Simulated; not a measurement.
Defect: interstitial Cu in alpha quartz, charge state +1. These are PBE, PAW (plane waves to 420 eV) values and carry that method's errors.

Settings: 243 host sites, the relaxed PBE lattice, the Γ point alone, smearing 0.01 eV, spin-restricted, no image-charge correction. No zero-point or tunnelling terms. The charge state is imposed; whether it is stable for some Fermi level was not computed. Sites that were not tried may lie lower.

The step: one Cu atom jumps by itself; the atom moves 1.89 Å along (0.05, 0.10, 0.33) of the unit cell; the moving atom starts with neighbours 2 O at 1.90 Å and ends with 2 O at 1.90 Å. On the band's own sampling the forward barrier is 0.088 eV. Harmonic modes of the moving Cu atom alone, all others held, come from finite differences of 0.015 Å. The check of the saddle point's order was inconclusive.

**Question.** Give the atom's modes at both geometries.

**Answer.** start 2.2, 2.8, 9.2 THz; saddle point 0.8i, 2.0 and 7.3 THz.

**Question.** What attempt frequency and zero-point change of the barrier follow from these modes alone, and what classical rate at 500 K?

**Answer.** ν = (2.2 × 2.8 × 9.2) / (2.0 × 7.3) ≈ 3.9 THz. The zero-point energy changes the barrier by h/2 × (9.2 − 14.2) THz = -0.010 eV. The classical rate is ν exp(−0.09/0.0431) ≈ 5e11 s⁻¹. One atom's modes give a rough prefactor, not that of the whole cell.
